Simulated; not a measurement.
A structure of (PbZrO3)4/(BaHfO3)4 cubic perovskite (001) superlattice on KTaO3 (PbZrO3 held in this type, which need not be the stable form; untilted, as the cell's symmetry holds it, where a distortion can lie lower) off equilibrium:

```
CELL_PARAMETERS angstrom
      4.02460     0.00000     0.00000
      0.00000     4.02460     0.00000
      0.00000     0.00000    34.57358
ATOMIC_POSITIONS crystal
  Pb 0.00000 0.00000 0.00000
  O  0.50000 0.50000 0.00000
  Zr 0.50000 0.50000 0.06238
  O  0.50000 0.00000 0.06238
  O  0.00000 0.50000 0.06238
  Pb 0.00000 0.00000 0.12475
  O  0.50000 0.50000 0.12475
  Zr 0.50000 0.50000 0.18713
  O  0.50000 0.00000 0.18713
  O  0.00000 0.50000 0.18713
  Pb 0.00000 0.00000 0.24951
  O  0.50000 0.50000 0.24951
  Zr 0.50000 0.50000 0.31189
  O  0.50000 0.00000 0.31189
  O  0.00000 0.50000 0.31189
  Pb 0.00000 0.00000 0.37426
  O  0.50000 0.50000 0.37426
  Zr 0.50000 0.50000 0.43664
  O  0.50000 0.00000 0.43664
  O  0.00000 0.50000 0.43664
  Ba 0.00000 0.00000 0.49914
  O  0.50000 0.50000 0.49914
  Hf 0.50000 0.50000 0.56176
  O  0.50000 0.00000 0.56176
  O  0.00000 0.50000 0.56176
  Ba 0.00000 0.00000 0.62439
  O  0.50000 0.50000 0.62439
  Hf 0.50000 0.50000 0.68701
  O  0.50000 0.00000 0.68701
  O  0.00000 0.50000 0.68701
  Ba 0.00000 0.00000 0.74963
  O  0.50000 0.50000 0.74963
  Hf 0.50000 0.50000 0.81225
  O  0.50000 0.00000 0.81225
  O  0.00000 0.50000 0.81225
  Ba 0.00000 0.00000 0.87488
  O  0.50000 0.50000 0.87488
  Hf 0.50000 0.50000 0.93750
  O  0.50000 0.00000 0.93750
  O  0.00000 0.50000 0.93750
```

These are PBE (plane waves to 420 eV, PAW) values and carry that method's errors. Scalar-relativistic, without spin–orbit coupling. Its k-point mesh 6×6×1, Fermi–Dirac width 0.01 eV.

Question: What forces act on the atoms (eV/Å, in the order given), and what is the pressure?

Answer: 
| atom | Fx | Fy | Fz |
|---|---|---|---|
| Pb1 | 0.000 | 0.000 | 0.024 |
| O2 | 0.000 | 0.000 | -0.302 |
| Zr3 | 0.000 | 0.000 | -0.004 |
| O4 | 0.000 | 0.000 | 0.004 |
| O5 | 0.000 | 0.000 | 0.004 |
| Pb6 | 0.000 | 0.000 | -0.003 |
| O7 | 0.000 | 0.000 | -0.009 |
| Zr8 | 0.000 | 0.000 | 0.000 |
| O9 | 0.000 | 0.000 | 0.000 |
| O10 | 0.000 | 0.000 | 0.000 |
| Pb11 | 0.000 | 0.000 | 0.000 |
| O12 | 0.000 | 0.000 | 0.001 |
| Zr13 | 0.000 | 0.000 | -0.006 |
| O14 | 0.000 | 0.000 | 0.001 |
| O15 | 0.000 | 0.000 | 0.001 |
| Pb16 | 0.000 | 0.000 | -0.050 |
| O17 | 0.000 | 0.000 | 0.027 |
| Zr18 | 0.000 | 0.000 | -0.412 |
| O19 | 0.000 | 0.000 | 0.096 |
| O20 | 0.000 | 0.000 | 0.096 |
| Ba21 | 0.000 | 0.000 | -0.019 |
| O22 | 0.000 | 0.000 | 0.266 |
| Hf23 | 0.000 | 0.000 | 0.015 |
| O24 | 0.000 | 0.000 | -0.004 |
| O25 | 0.000 | 0.000 | -0.004 |
| Ba26 | 0.000 | 0.000 | 0.002 |
| O27 | 0.000 | 0.000 | 0.008 |
| Hf28 | 0.000 | 0.000 | 0.000 |
| O29 | 0.000 | 0.000 | 0.000 |
| O30 | 0.000 | 0.000 | 0.000 |
| Ba31 | 0.000 | 0.000 | 0.000 |
| O32 | 0.000 | 0.000 | 0.001 |
| Hf33 | 0.000 | 0.000 | 0.000 |
| O34 | 0.000 | 0.000 | -0.001 |
| O35 | 0.000 | 0.000 | -0.001 |
| Ba36 | 0.000 | 0.000 | 0.046 |
| O37 | 0.000 | 0.000 | -0.008 |
| Hf38 | 0.000 | 0.000 | 0.405 |
| O39 | 0.000 | 0.000 | -0.088 |
| O40 | 0.000 | 0.000 | -0.088 |

Pressure: 10.98 GPa.
